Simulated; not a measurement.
Consider the following.

End structure of the unreconstructed (001) surface of TiAl3 (2x2 cell, top plane all Al):

```yaml
crystal:
  lattice:
    - [7.69238, 0.00000, 0.00000]
    - [0.00000, 7.69238, 0.00000]
    - [0.00000, 0.00000, 28.00000]
  atoms:
    - { symbol: Al, position: [0.25000, 0.00000, 0.34996] }
    - { symbol: Al, position: [0.25000, 0.50000, 0.34996] }
    - { symbol: Al, position: [0.75000, 0.00000, 0.34996] }
    - { symbol: Al, position: [0.75000, 0.50000, 0.34996] }
    - { symbol: Al, position: [0.00000, 0.25000, 0.34996] }
    - { symbol: Al, position: [0.00000, 0.75000, 0.34996] }
    - { symbol: Al, position: [0.50000, 0.25000, 0.34996] }
    - { symbol: Al, position: [0.50000, 0.75000, 0.34996] }
    - { symbol: Al, position: [0.00000, 0.00000, 0.42513] }
    - { symbol: Al, position: [0.00000, 0.50000, 0.42513] }
    - { symbol: Al, position: [0.50000, 0.00000, 0.42513] }
    - { symbol: Al, position: [0.50000, 0.50000, 0.42513] }
    - { symbol: Ti, position: [0.25000, 0.25000, 0.42282] }
    - { symbol: Ti, position: [0.25000, 0.75000, 0.42282] }
    - { symbol: Ti, position: [0.75000, 0.25000, 0.42282] }
    - { symbol: Ti, position: [0.75000, 0.75000, 0.42282] }
    - { symbol: Al, position: [0.00000, 0.25000, 0.50000] }
    - { symbol: Al, position: [0.00000, 0.75000, 0.50000] }
    - { symbol: Al, position: [0.50000, 0.25000, 0.50000] }
    - { symbol: Al, position: [0.50000, 0.75000, 0.50000] }
    - { symbol: Al, position: [0.25000, 0.00000, 0.50000] }
    - { symbol: Al, position: [0.25000, 0.50000, 0.50000] }
    - { symbol: Al, position: [0.75000, 0.00000, 0.50000] }
    - { symbol: Al, position: [0.75000, 0.50000, 0.50000] }
    - { symbol: Al, position: [0.25000, 0.25000, 0.57487] }
    - { symbol: Al, position: [0.25000, 0.75000, 0.57487] }
    - { symbol: Al, position: [0.75000, 0.25000, 0.57487] }
    - { symbol: Al, position: [0.75000, 0.75000, 0.57487] }
    - { symbol: Ti, position: [0.00000, 0.00000, 0.57718] }
    - { symbol: Ti, position: [0.00000, 0.50000, 0.57718] }
    - { symbol: Ti, position: [0.50000, 0.00000, 0.57718] }
    - { symbol: Ti, position: [0.50000, 0.50000, 0.57718] }
    - { symbol: Al, position: [0.25000, 0.00000, 0.65004] }
    - { symbol: Al, position: [0.25000, 0.50000, 0.65004] }
    - { symbol: Al, position: [0.75000, 0.00000, 0.65004] }
    - { symbol: Al, position: [0.75000, 0.50000, 0.65004] }
    - { symbol: Al, position: [0.00000, 0.25000, 0.65004] }
    - { symbol: Al, position: [0.00000, 0.75000, 0.65004] }
    - { symbol: Al, position: [0.50000, 0.25000, 0.65004] }
    - { symbol: Al, position: [0.50000, 0.75000, 0.65004] }
```

Model: 40-atom slab, 8.4 Å thick at the start (thin: gaps and levels are the slab's own), 4x4x1 mesh, Fermi-Dirac 0.1 eV, dipole correction, 16 atoms held, the rest relaxed; start symmetry kept, larger cells not searched; no spin, no spin-orbit, no U.

**Question.** Estimate the work function of the top face that PBE run with an electronic-structure code returns for this input.

**Answer.** 4.26 eV
